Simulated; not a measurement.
Start of a relaxation of (SrTe)6/(PbTe)6 rock salt (001) superlattice on PbTe -3.0%:

```xyz
24
Lattice="4.5059 0.0000 0.0000 0.0000 4.5059 0.0000 0.0000 0.0000 41.0569" Properties=species:S:1:pos:R:3 pbc="T T T"
Sr     0.0000     0.0000     0.0000
Te     2.2530     2.2530     0.0000
Sr     2.2530     2.2530     3.4895
Te     0.0000     0.0000     3.4895
Sr     0.0000     0.0000     6.9790
Te     2.2530     2.2530     6.9790
Sr     2.2530     2.2530    10.4685
Te     0.0000     0.0000    10.4685
Sr     0.0000     0.0000    13.9580
Te     2.2530     2.2530    13.9580
Sr     2.2530     2.2530    17.4475
Te     0.0000     0.0000    17.4475
Pb     0.0000     0.0000    20.8689
Te     2.2530     2.2530    20.8689
Pb     2.2530     2.2530    24.2222
Te     0.0000     0.0000    24.2222
Pb     0.0000     0.0000    27.5756
Te     2.2530     2.2530    27.5756
Pb     2.2530     2.2530    30.9289
Te     0.0000     0.0000    30.9289
Pb     0.0000     0.0000    34.2822
Te     2.2530     2.2530    34.2822
Pb     2.2530     2.2530    37.6355
Te     0.0000     0.0000    37.6355
```

Computed with PBE (plane waves to 420 eV, PAW). Spin–orbit coupling is left out. Its k-point mesh 7×7×1, Fermi–Dirac width 0.01 eV.

Held fixed: cell quantities a, b, angles; free forces relaxed under 0.02 eV/Å.

Q: What does it relax into, and how much energy is released?

A: The energy falls by 0.071 eV, and the end has space group P4/nmm, which the start had and the run cannot lower.

```xyz
24
Lattice="4.5059 0.0000 0.0000 0.0000 4.5059 0.0000 0.0000 0.0000 40.3096" Properties=species:S:1:pos:R:3 pbc="T T T"
Sr     0.0000     0.0000     0.0197
Te     2.2530     2.2530     0.0278
Sr     2.2530     2.2530     3.4505
Te     0.0000     0.0000     3.4432
Sr     0.0000     0.0000     6.8564
Te     2.2530     2.2530     6.8599
Sr     2.2530     2.2530    10.2735
Te     0.0000     0.0000    10.2701
Sr     0.0000     0.0000    13.6795
Te     2.2530     2.2530    13.6868
Sr     2.2530     2.2530    17.1102
Te     0.0000     0.0000    17.1021
Pb     0.0000     0.0000    20.4704
Te     2.2530     2.2530    20.4886
Pb     2.2530     2.2530    23.7821
Te     0.0000     0.0000    23.7635
Pb     0.0000     0.0000    27.0676
Te     2.2530     2.2530    27.0757
Pb     2.2530     2.2530    30.3719
Te     0.0000     0.0000    30.3638
Pb     0.0000     0.0000    33.6574
Te     2.2530     2.2530    33.6759
Pb     2.2530     2.2530    36.9691
Te     0.0000     0.0000    36.9509
```
